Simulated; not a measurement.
An input for (PbTiO3)4/(SrHfO3)3 cubic perovskite (001) superlattice on SrHfO3 (PbTiO3 and SrHfO3 held in this type, which need not be the stable form; untilted, as the cell's symmetry holds it, where a distortion can lie lower):

Input:
```yaml
crystal:
  lattice:
    - [4.150377411, 0.0, 0.0]
    - [0.0, 4.150377411, 0.0]
    - [0.0, 0.0, 27.827563214]
  atoms:
    - { symbol: Pb, position: [0.0, 0.0, 0.004549169] }
    - { symbol: O, position: [0.5, 0.5, 0.002349482] }
    - { symbol: Ti, position: [0.5, 0.5, 0.070416138] }
    - { symbol: O, position: [0.5, 0.0, 0.070595865] }
    - { symbol: O, position: [0.0, 0.5, 0.070595865] }
    - { symbol: Pb, position: [0.0, 0.0, 0.140501973] }
    - { symbol: O, position: [0.5, 0.5, 0.13975098] }
    - { symbol: Ti, position: [0.5, 0.5, 0.208719845] }
    - { symbol: O, position: [0.5, 0.0, 0.20867506] }
    - { symbol: O, position: [0.0, 0.5, 0.20867506] }
    - { symbol: Pb, position: [0.0, 0.0, 0.278069769] }
    - { symbol: O, position: [0.5, 0.5, 0.277774759] }
    - { symbol: Ti, position: [0.5, 0.5, 0.346872261] }
    - { symbol: O, position: [0.5, 0.0, 0.346789524] }
    - { symbol: O, position: [0.0, 0.5, 0.346789524] }
    - { symbol: Pb, position: [0.0, 0.0, 0.416328288] }
    - { symbol: O, position: [0.5, 0.5, 0.416091001] }
    - { symbol: Ti, position: [0.5, 0.5, 0.485329537] }
    - { symbol: O, position: [0.5, 0.0, 0.486201506] }
    - { symbol: O, position: [0.0, 0.5, 0.486201506] }
    - { symbol: Sr, position: [0.0, 0.0, 0.551238505] }
    - { symbol: O, position: [0.5, 0.5, 0.55391463] }
    - { symbol: Hf, position: [0.5, 0.5, 0.62921373] }
    - { symbol: O, position: [0.5, 0.0, 0.628989067] }
    - { symbol: O, position: [0.0, 0.5, 0.628989067] }
    - { symbol: Sr, position: [0.0, 0.0, 0.703577408] }
    - { symbol: O, position: [0.5, 0.5, 0.703474213] }
    - { symbol: Hf, position: [0.5, 0.5, 0.778148976] }
    - { symbol: O, position: [0.5, 0.0, 0.778023754] }
    - { symbol: O, position: [0.0, 0.5, 0.778023754] }
    - { symbol: Sr, position: [0.0, 0.0, 0.852556279] }
    - { symbol: O, position: [0.5, 0.5, 0.852447089] }
    - { symbol: Hf, position: [0.5, 0.5, 0.926983018] }
    - { symbol: O, position: [0.5, 0.0, 0.925246149] }
    - { symbol: O, position: [0.0, 0.5, 0.925246149] }
basis:
  ecutwfc: 420
  ecutrho_ratio: 4
  xc_grid: 2
kpoints:
  mp_grid: { grid: [6, 6, 1] }
hamiltonian:
  xc: pbe
  dispersion: none
  pseudopotentials: { kind: paw }
scf:
  n_extra_bands: 23
  occupations: { method: fermi_dirac, width: 0.01 }
output:
  forces: true
  stress: true
  eigenstates:
    kpoints:
      - [0, 0, 0]
      - [0, 0, 0.5]
      - [0.5, 0.5, 0]
      - [0.5, 0, 0]
      - [0, 0.5, 0]
    e_range: [-4.0, 6.0]
    localisation: true
relax:
  f_tol: 0.02
  max_steps: 60
  cell: { fix: [a, b, angles], stress_tol: 0.08 }
```

The numbers are results of PBE (plane waves to 420 eV, PAW), not measurements. No spin–orbit coupling; the runs are not spin-polarised. Its k-point mesh 6×6×1, Fermi–Dirac width 0.01 eV.

Question: What does the end of the output print (band table and long remarks left out, numbers rounded to eight decimals)?

Answer: 
```
SCF converged after 6 iterations
Free energy (F): -127379.681800 eV
Harris-Foulkes:  -127379.681800 eV  (|F-HF|=4.07e-10)
Internal energy: -127379.681800 eV  (E = F + TS)
E sigma→0 (E₀):  -127379.681800 eV
Fermi energy:    10.571079 eV
--- Per-component energies (eV) ---
  E_band       = -1332.895610
  E_kinetic    = 7886.039512
  E_local      = -39400.320786  (includes V_loc(G=0)·N_el)
  E_nonlocal   = -705.804184
  E_hartree    = 16875.417074
  E_xc         = -4251.066672
  E_vxc        = -4289.034726  (∫ρ·V_xc dr)
  E_paw        = -77968.441569  (= ΣΔE_a)
  E_vpaw       = 1425.338560  (= ΣTr[D̂ρ^β])
  E_aug_tail   = 0.051786  (compensation charges beyond the density's cutoff)
  E_ewald      = -29815.556961
  E_smearing   = 0.000000  (= −TS)
  E_closure    = 0.000000  (closes the sum)
  Σ components = -127379.681800   (vs F -127379.681800, Δ=0.00e0)
--- Forces (eV/Å), atoms counted from 1 ---
  atom   1  Pb     0.00000000    0.00000000    -0.00230118
  atom   2  O     0.00000000    0.00000000     0.00325834
  atom   3  Ti     0.00000000     0.00000000    -0.00698173
  atom   4  O     0.00000000    0.00000000     0.00222751
  atom   5  O      0.00000000    0.00000000     0.00222751
  atom   6  Pb     0.00000000    0.00000000    -0.00380288
  atom   7  O     0.00000000    0.00000000     0.00383850
  atom   8  Ti     0.00000000    0.00000000    -0.00393077
  atom   9  O     0.00000000     0.00000000     0.00222597
  atom  10  O      0.00000000     0.00000000     0.00222597
  atom  11  Pb     0.00000000     0.00000000    -0.00102015
  atom  12  O      0.00000000     0.00000000    -0.00278971
  atom  13  Ti    0.00000000    0.00000000     0.00295365
  atom  14  O     0.00000000    0.00000000     0.00054729
  atom  15  O      0.00000000    0.00000000     0.00054729
  atom  16  Pb     0.00000000     0.00000000    -0.00124630
  atom  17  O      0.00000000    0.00000000    -0.00106528
  atom  18  Ti    0.00000000    0.00000000     0.00661521
  atom  19  O     0.00000000    0.00000000    -0.00058571
  atom  20  O      0.00000000    0.00000000    -0.00058571
  atom  21  Sr     0.00000000     0.00000000    -0.00100796
  atom  22  O      0.00000000    0.00000000    -0.00673785
  atom  23  Hf    0.00000000     0.00000000     0.00709456
  atom  24  O      0.00000000     0.00000000    -0.00124211
  atom  25  O     0.00000000    0.00000000    -0.00124211
  atom  26  Sr    0.00000000    0.00000000     0.00249029
  atom  27  O      0.00000000     0.00000000    -0.00593201
  atom  28  Hf    0.00000000     0.00000000     0.00999374
  atom  29  O      0.00000000     0.00000000    -0.00136835
  atom  30  O     0.00000000    0.00000000    -0.00136835
  atom  31  Sr    0.00000000     0.00000000     0.00236163
  atom  32  O      0.00000000    0.00000000    -0.00784742
  atom  33  Hf    0.00000000    0.00000000     0.00737126
  atom  34  O      0.00000000    0.00000000    -0.00253349
  atom  35  O     0.00000000     0.00000000    -0.00253349
  max |Σ_I F_I| component: 1.44e-4 eV/Å
--- Stress (GPa, compression-positive) ---
       -6.702978       0.000000       0.000000
        0.000000      -6.702978      0.000000
        0.000000      0.000000       0.023961
  P = ⅓ Tr σ = -4.4607 GPa (-44.607 kbar)
--- Relaxed structure (16 steps of the walk, 12 accepted, 2 SCFs on fresh bases) ---
  F+E_penalty+E_count = -127379.68180048 eV   max|allowed force component| = 9.998e-3 eV/Å   (the final SCF, on the basis selected at the relaxed cell)
  cell:  # Å, volume = 484.6067 Å³
    - [4.15037741, 0.0, 0.0]
    - [0.0, 4.15037741, 0.0]
    - [0.0, 0.0, 28.13288213]
  atoms:
    - { symbol: Pb, position: [0.0, 0.0, 0.01333992] }
    - { symbol: O, position: [0.5, 0.5, 0.00154980] }
    - { symbol: Ti, position: [0.5, 0.5, 0.07230819] }
    - { symbol: O, position: [0.5, 0.0, 0.06858519] }
    - { symbol: O, position: [0.0, 0.5, 0.06858519] }
    - { symbol: Pb, position: [0.0, 0.0, 0.14913695] }
    - { symbol: O, position: [0.5, 0.5, 0.13852154] }
    - { symbol: Ti, position: [0.5, 0.5, 0.21053230] }
    - { symbol: O, position: [0.5, 0.0, 0.20621352] }
    - { symbol: O, position: [0.0, 0.5, 0.20621352] }
    - { symbol: Pb, position: [0.0, 0.0, 0.28592339] }
    - { symbol: O, position: [0.5, 0.5, 0.27609287] }
    - { symbol: Ti, position: [0.5, 0.5, 0.34852316] }
    - { symbol: O, position: [0.5, 0.0, 0.34395024] }
    - { symbol: O, position: [0.0, 0.5, 0.34395024] }
    - { symbol: Pb, position: [0.0, 0.0, 0.42303367] }
    - { symbol: O, position: [0.5, 0.5, 0.41370562] }
    - { symbol: Ti, position: [0.5, 0.5, 0.48703656] }
    - { symbol: O, position: [0.5, 0.0, 0.48313298] }
    - { symbol: O, position: [0.0, 0.5, 0.48313298] }
    - { symbol: Sr, position: [0.0, 0.0, 0.55991701] }
    - { symbol: O, position: [0.5, 0.5, 0.55093781] }
    - { symbol: Hf, position: [0.5, 0.5, 0.63026691] }
    - { symbol: O, position: [0.5, 0.0, 0.62144406] }
    - { symbol: O, position: [0.0, 0.5, 0.62144406] }
    - { symbol: Sr, position: [0.0, 0.0, 0.71281557] }
    - { symbol: O, position: [0.5, 0.5, 0.70079442] }
    - { symbol: Hf, position: [0.5, 0.5, 0.77981024] }
    - { symbol: O, position: [0.5, 0.0, 0.77173824] }
    - { symbol: O, position: [0.0, 0.5, 0.77173824] }
    - { symbol: Sr, position: [0.0, 0.0, 0.86299314] }
    - { symbol: O, position: [0.5, 0.5, 0.85065227] }
    - { symbol: Hf, position: [0.5, 0.5, 0.92892038] }
    - { symbol: O, position: [0.5, 0.0, 0.92020435] }
    - { symbol: O, position: [0.0, 0.5, 0.92020435] }
```

Cost: very roughly 50 core-minutes.
